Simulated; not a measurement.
A periodic model of amorphous Mo26Si52 on silicon (001): Atoms 1 to 56 are the crystal's; the lateral cell is the crystal's, and c was relaxed.

```
CELL_PARAMETERS angstrom
     10.94000     0.00000     0.00000
      0.00000    10.94000     0.00000
      0.00000     0.00000    19.76249
ATOMIC_POSITIONS crystal
  Si 0.99970 0.24664 0.99807
  Si 0.22000 0.94511 0.01131
  Si 0.01517 0.69169 0.00874
  Si 0.23968 0.49727 0.00028
  Si 0.54353 0.26598 0.98323
  Si 0.75784 0.97252 0.00253
  Si 0.50294 0.71501 0.00466
  Si 0.69603 0.53773 0.03689
  Si 0.12925 0.36080 0.07183
  Si 0.36331 0.08408 0.05343
  Si 0.11384 0.82212 0.08594
  Si 0.37801 0.59698 0.07657
  Si 0.62963 0.34925 0.08150
  Si 0.88852 0.10070 0.06705
  Si 0.62799 0.84845 0.06815
  Si 0.89030 0.58332 0.08781
  Si 0.01039 0.97852 0.14226
  Si 0.26153 0.22226 0.13225
  Si 0.01742 0.46522 0.15713
  Si 0.25870 0.71866 0.14931
  Si 0.49113 0.97296 0.13128
  Si 0.76353 0.22108 0.14159
  Si 0.50000 0.46963 0.14862
  Si 0.75710 0.72871 0.13791
  Si 0.14149 0.10347 0.20908
  Si 0.37478 0.33863 0.21253
  Si 0.13858 0.60083 0.22164
  Si 0.38571 0.84810 0.21231
  Si 0.61782 0.09976 0.19919
  Si 0.88596 0.33776 0.22094
  Si 0.63777 0.60139 0.20900
  Si 0.88411 0.85303 0.20739
  Si 0.01539 0.21068 0.29025
  Si 0.26539 0.97882 0.28022
  Si 0.00486 0.73204 0.28265
  Si 0.26579 0.47079 0.28471
  Si 0.51629 0.22778 0.27916
  Si 0.74366 0.97494 0.26315
  Si 0.50920 0.71732 0.28085
  Si 0.77240 0.48677 0.28261
  Si 0.13513 0.35473 0.35314
  Si 0.37354 0.06364 0.37260
  Si 0.10977 0.88164 0.34471
  Si 0.43684 0.54709 0.34506
  Si 0.59988 0.40194 0.33161
  Si 0.80562 0.13165 0.33745
  Si 0.64448 0.84573 0.33701
  Si 0.89210 0.61062 0.36031
  Si 0.98875 0.05112 0.38261
  Si 0.30626 0.26349 0.40551
  Si 0.99452 0.46318 0.43017
  Si 0.14577 0.81161 0.45492
  Si 0.57753 0.99983 0.40650
  Si 0.76303 0.30333 0.40977
  Si 0.40584 0.45147 0.45498
  Si 0.77431 0.76091 0.41961
  Mo 0.31561 0.77928 0.54695
  Mo 0.05538 0.30033 0.87249
  Mo 0.39073 0.03732 0.58104
  Mo 0.77767 0.41905 0.67063
  Mo 0.18669 0.27087 0.64343
  Mo 0.03564 0.76549 0.56140
  Mo 0.18679 0.37046 0.49319
  Mo 0.53085 0.23730 0.41486
  Mo 0.41033 0.61399 0.67059
  Mo 0.03469 0.53589 0.67750
  Mo 0.83267 0.59940 0.77249
  Mo 0.54410 0.22874 0.63184
  Mo 0.41148 0.12282 0.92258
  Mo 0.34747 0.74293 0.82528
  Mo 0.80752 0.69324 0.62534
  Mo 0.31279 0.27008 0.79193
  Mo 0.87873 0.34197 0.51845
  Mo 0.20217 0.91729 0.88514
  Mo 0.50877 0.37184 0.86854
  Mo 0.33366 0.88504 0.69231
  Mo 0.55975 0.79769 0.61260
  Mo 0.97575 0.08832 0.58565
  Mo 0.89662 0.46049 0.97595
  Mo 0.25257 0.50476 0.87235
  Mo 0.79233 0.08673 0.46237
  Mo 0.70427 0.98535 0.59930
  Si 0.97220 0.91290 0.85972
  Si 0.15493 0.69330 0.91343
  Si 0.67669 0.11966 0.92513
  Si 0.69100 0.43333 0.92943
  Si 0.23081 0.48691 0.60926
  Si 0.16616 0.12692 0.94127
  Si 0.57703 0.10584 0.51741
  Si 0.08672 0.09680 0.82000
  Si 0.46804 0.59272 0.90246
  Si 0.69800 0.41028 0.79983
  Si 0.54031 0.01182 0.68821
  Si 0.96429 0.29237 0.65056
  Si 0.13613 0.38218 0.75660
  Si 0.33119 0.03261 0.80608
  Si 0.74460 0.51144 0.55324
  Si 0.56715 0.05307 0.82838
  Si 0.87398 0.81777 0.95279
  Si 0.87133 0.89203 0.51105
  Si 0.18570 0.60681 0.49620
  Si 0.56019 0.45300 0.61983
  Si 0.77279 0.20743 0.60760
  Si 0.91325 0.90300 0.64247
  Si 0.33116 0.12286 0.69541
  Si 0.08100 0.08695 0.69860
  Si 0.64116 0.32172 0.52031
  Si 0.20959 0.60080 0.75823
  Si 0.51434 0.78135 0.74214
  Si 0.46378 0.61050 0.53503
  Si 0.64130 0.60856 0.70127
  Si 0.01202 0.52902 0.86926
  Si 0.82227 0.62787 0.89593
  Si 0.72075 0.85851 0.70631
  Si 0.19366 0.13777 0.53708
  Si 0.15943 0.84111 0.76598
  Si 0.50049 0.88627 0.50018
  Si 0.37974 0.37768 0.68127
  Si 0.17215 0.93916 0.60502
  Si 0.97818 0.74701 0.72156
  Si 0.28865 0.97393 0.47074
  Si 0.28474 0.30680 0.91932
  Si 0.02200 0.18753 0.47102
  Si 0.41156 0.88005 0.93750
  Si 0.79087 0.81380 0.81528
  Si 0.92098 0.38983 0.77350
  Si 0.97009 0.54534 0.55708
  Si 0.57593 0.83771 0.85491
  Si 0.41949 0.50703 0.78280
  Si 0.19352 0.71105 0.64861
  Si 0.54973 0.24196 0.76013
  Si 0.66586 0.69768 0.51615
  Si 0.83058 0.27598 0.88745
  Si 0.39054 0.25705 0.53095
```

All values below come from PBE, scalar-relativistic without spin-orbit coupling (plane waves to 420 eV, PAW).

The film was packed at random, melted and quenched on the CHGNet potential while the crystal's atoms were held, annealed with the faces free, and all was then relaxed with DFT. The hot cell started wider than the set density and was brought back towards it in steps. It is the lowest in DFT energy of 4 quenches. It is a model cell: composition and starting density were chosen by hand. No dispersion term was used.

Neighbours within Si-Si 2.74 Å, Si-Mo 3.02 Å, Mo-Mo 3.76 Å count as bonded.

### Question
Which bonds join crystal and film, and how many per nm² of interface (two interfaces a cell)?

### Answer
Si-Mo: 29 (12.1 per nm²), Si-Si: 26 (10.9 per nm²).

### Question
Give the coordination and bond lengths of the film's atoms.

### Answer

```
Item                                                                                        Value
-----------------------  ------------------------------------------------------------------------
Mean coordination of Si       6.40 (3 with 4, 12 with 5, 9 with 6, 18 with 7, 9 with 8, 1 with 9)
Mean coordination of Mo  11.69 (1 with 9, 3 with 10, 6 with 11, 10 with 12, 5 with 13, 1 with 14)
Mean Si-Mo bond                                                          2.602 Å (spread 0.109 Å)
Mean Si-Si bond                                                          2.510 Å (spread 0.102 Å)
Mean Mo-Mo bond                                              3.154 Å (spread 0.212 Å, 52 counted)
Bond angle at Si                                                         mean 98.9°, spread 31.5°
Bond angle at Mo                                                         mean 96.2°, spread 34.1°
```
